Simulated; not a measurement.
Cl on the 1x1 (0001) surface of hexagonal WC (cut with top plane W), one in a 1x1 cell, energies for each (7.4 Å²). Energies are against ½ Cl2(g), without zero-point or thermal terms; each row is named by its start.

All values below come from PBE (plane waves to 420 eV, PAW).

Model: 8-atom slab, 8.4 Å thick at the start under the adsorbate (thin: gaps and levels are the slab's own), 12x12x1 mesh, Fermi-Dirac 0.1 eV, dipole correction, 3 atoms held, the rest relaxed; each run with such symmetry as its start has; no spin, no spin-orbit, no U, no dispersion correction.

A negative adsorption energy means that the adsorbate is more stable on the surface than in its reference. Heights count from the host atoms within 0.3 Å of the top one.

| starting site | E_ads (eV) | height (Å) | nearest host atom (Å) | bonded to | Δ work function (eV) | lateral drift (Å) |
|---|---|---|---|---|---|---|
| top W | -1.21 | 2.26 | W 2.26 | W | 0.83 | 0.0 |
| over C at depth 1.4 Å | -1.48 | 1.90 | W 2.54 | 3 W | -1.22 | 0.0 |
| hollow W-W-W | -1.58 | 1.90 | W 2.54 | 3 W | -0.76 | 0.0 |
| bridge W-W (span 2.9 Å) | -1.58 | 1.90 | W 2.54 | 3 W | -0.76 | 0.8 |
